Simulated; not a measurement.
Start of a relaxation of YSi2 (1 1 0) on Si0.75Ge0.25, ordered (1 1 1) (film strained to the substrate, started from cuts of the bulks and a machine-learned relaxation), prepared with a machine-learned potential:

```xyz
35
Lattice="3.9121 0.0000 -0.0123 -3.9121 6.7762 0.0196 2.5175 -2.7927 27.8408" Properties=species:S:1:pos:R:3 pbc="T T T"
Ge    -1.4127     5.6107     1.0237
Ge     2.7235     1.5914     4.1075
Ge    -1.1248     3.8875     7.3785
Ge     2.7962    -0.6587    10.4346
Ge     2.7712     1.5131    13.8953
Si     0.6508     2.7902     1.0349
Si    -1.1756     6.0520     3.3754
Si     0.7577     2.7790     3.3665
Si     0.7938     5.0031     4.1835
Si     2.7752     1.6104     6.5320
Si     0.8252     5.0553     6.5490
Si     0.8275     0.5244     7.3123
Si    -1.1143     3.7950     9.8071
Si     0.8396     0.5355     9.6868
Si     0.8416     2.7185    10.6364
Si     2.7734    -0.6977    12.8236
Si     0.8171     2.6927    13.0490
Si     0.8177     4.9966    13.6563
Si     2.7548     0.2873    16.0795
Si     0.8081     5.6630    15.9251
Y      2.9298     1.9229    18.6145
Si     0.9643     4.1075    18.3368
Si     1.0100    -0.3288    18.3880
Y      2.9306    -1.5011    20.4391
Si     0.9682     0.7120    20.5548
Si     0.9830     3.0830    20.4763
Y      2.9373     1.8723    22.6241
Si     0.9503     4.1201    22.6203
Si     4.9093    -0.3074    22.7878
Y      2.9851    -1.5854    24.6598
Si     1.0489     0.5821    25.0246
Si     1.0681     2.9480    24.7460
Y      3.0309     1.9315    26.6892
Si     1.0629     4.1725    26.8366
Si     5.1121    -0.4023    27.6155
```

Computed with PBE (plane waves to 420 eV, PAW). Scalar-relativistic, without spin–orbit coupling; the runs are not spin-polarised. Its k-point mesh 9×5×1, Fermi–Dirac width 0.05 eV.

Held fixed: cell quantities a, b, gamma; free forces relaxed under 0.04 eV/Å.

Task: What does it relax into, and how much energy is released?

Result: The energy falls by 0.920 eV, and the end has space group P1.

```xyz
35
Lattice="3.9119 0.0002 -0.0434 -3.9114 6.7755 0.1242 2.2956 -2.4902 27.6486" Properties=species:S:1:pos:R:3 pbc="T T T"
Ge    -1.3457     5.2826     1.0693
Ge     2.6014     1.5675     4.0399
Ge    -1.2745     3.7707     7.4061
Ge     2.6706    -0.7410    10.3918
Ge     2.7045     1.4144    13.8074
Si     0.6191     3.2578     1.1019
Si    -1.3204     6.0339     3.4071
Si     0.6380     2.7988     3.3930
Si     0.6457     4.9967     4.2672
Si     2.6271     1.5151     6.4758
Si     0.6727     4.9736     6.6319
Si     0.6795     0.4416     7.3081
Si    -1.2483     3.7199     9.8330
Si     0.7057     0.4509     9.6761
Si     0.7160     2.6316    10.6303
Si     2.6974    -0.7968    12.7838
Si     0.7401     2.5985    13.0392
Si     0.7505     4.8864    13.6795
Si     2.7288     0.4360    16.0907
Si     0.7686     5.7682    15.8935
Y      2.7895     2.3958    18.4672
Si     0.8266     4.6702    18.0764
Si     0.8341     0.2610    18.2433
Y      2.8107    -1.0454    20.3713
Si     0.8571     1.1818    20.4329
Si     0.8542     3.5453    20.4074
Y      2.8346     2.2749    22.5129
Si     0.8790     4.5150    22.5752
Si     4.7922     0.0744    22.5051
Y      2.8565    -1.2280    24.4799
Si     0.9047     0.8671    24.8931
Si     0.9027     3.3057    24.6304
Y      2.8782     2.2510    26.4366
Si     0.9240     4.5005    26.7967
Si     4.8510     0.0459    27.3290
```
